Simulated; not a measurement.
A calculation on AgSbTe2 (R-3m, No. 166, 4 atoms in the primitive rhombohedral cell, a and c given for the hexagonal cell of three times its volume; start mp-12360) returned lattice constant a 4.290 Å, lattice parameter c 20.457 Å, equilibrium volume per atom 27.17 Å³/atom.

Q: Which level of theory produced these numbers?
(A) PBE-D4
(B) r²SCAN+rVV10
(C) PBE
(D) r²SCAN-D4

A: A, PBE-D4

The others give: PBE 4.359 Å, 20.881 Å, 28.64 Å³/atom; r²SCAN+rVV10 4.312 Å, 20.705 Å, 27.78 Å³/atom; r²SCAN-D4 4.316 Å, 20.746 Å, 27.89 Å³/atom.

Unless a cell is named, each level is at its own relaxed cell (PBE 28.64, PBE-D4 27.17, r²SCAN-D4 27.89, r²SCAN+rVV10 27.78 Å³/atom).

Caveats: the relaxation could not lower the start's symmetry, so the cell can be a saddle point above a distorted one (PBE, r²SCAN+rVV10, r²SCAN-D4, PBE-D4). The program's density-functional and Hartree–Fock values are scalar-relativistic unless marked +SOC, with PAW data made under PBE.

A start named mp-… is a Materials Project structure, which need not be a measured phase.
